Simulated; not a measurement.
Functionals compared on CO on monolayer 1H MoS2, one in a 3x3 cell, started at the site 'top S', in the program (plane waves, PAW). The structure was relaxed with PBE; the other rows are single points on it, each with its references at the same level. Cutoff 420 eV (500 eV for r2SCAN). All four used the mesh 2x2x1.

Host crystal: monolayer 1H MoS2, with a band gap (PBE, scalar-relativistic without spin-orbit coupling).

Slab: 29 atoms; k 2x2x1, smearing 0.01 eV, dipole-corrected; 1 atoms held, the rest relaxed; held to the part of the start's symmetry that mesh and held atoms allow; no spin, no spin-orbit, no U, no dispersion correction. At the end no host atom lies within bonding distance: CO is at most physisorbed, and without a dispersion correction all four functionals miss most of the attraction that holds it, so their agreement doesn't show that the true binding is this weak. In PBE it is, or lies within 0.03 eV of, the lowest of the starts that converged. These notes are the PBE run's. Adsorption energies are against CO(g). A negative adsorption energy means that the adsorbate is more stable on the surface than in its reference.

| functional | adsorption energy (eV) | rough cost of the single point |
|---|---|---|
| PBE | -0.01 | – |
| RPBE | -0.01 | roughly 50 core-seconds |
| r2SCAN | -0.01 | very roughly 110 core-seconds |
| HSE06 | -0.01 | very roughly 60 core-minutes |

The program is a code for electronic structure.
